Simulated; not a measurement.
## A computed series for TiS3: response to strain

Take TiS3 (space group P2_1/m, No. 11; layered, stacked along the Cartesian z axis) as the base.

```
CELL_PARAMETERS angstrom
      4.90313     0.00000     0.00000
      0.00000     3.37269     0.00000
     -1.08957     0.00000     8.61293
ATOMIC_POSITIONS crystal
  Ti 0.28422 0.75000 0.65514
  Ti 0.71578 0.25000 0.34486
  S  0.88173 0.75000 0.16879
  S  0.11827 0.25000 0.83121
  S  0.23791 0.25000 0.44836
  S  0.76209 0.75000 0.55164
  S  0.53539 0.25000 0.82513
  S  0.46461 0.75000 0.17487
```

Cartesian axes are those of the cell as printed.

Strains are applied to the cell and any free atomic positions relax; under biaxial strain the out-of-plane vector relaxes too.

Levels (PAW): PBE-D3(BJ) (420 eV, scalar-relativistic without spin-orbit coupling); PBE+SOC (420 eV, with spin-orbit coupling); HSE06 (420 eV, without spin-orbit coupling).

Band gaps by level, all at the geometries relaxed with PBE-D3(BJ):

```csv
case,PBE-D3(BJ),HSE06,PBE+SOC
base,0.23 eV,1.11 eV,0.23 eV
"biaxial strain −4.00 %, plane normal [001], relaxed out of plane",zero,–,zero
"biaxial strain +2.42 %, plane normal [001], relaxed out of plane",0.34 eV,…,0.34 eV
uniaxial strain ε_xx = −2.02 %,0.16 eV,…,0.16 eV
```

**Question.** Some entries are withheld; estimate them.

**Answer.** 
- biaxial strain +2.42 %, plane normal [001], relaxed out of plane, HSE06: 1.20 eV
- uniaxial strain ε_xx = −2.02 %, HSE06: 1.02 eV

Single points use the geometry relaxed with PBE-D3(BJ). HSE06 was sampled on its mesh, a few special points and the semilocal edge points, so its gap is an upper bound. The spin-orbit shifts are approximate. Stability against distortions was not tested. The runs without spin-orbit coupling are not spin-polarised. The zero or small gap of TiS3 can change with the level of theory.
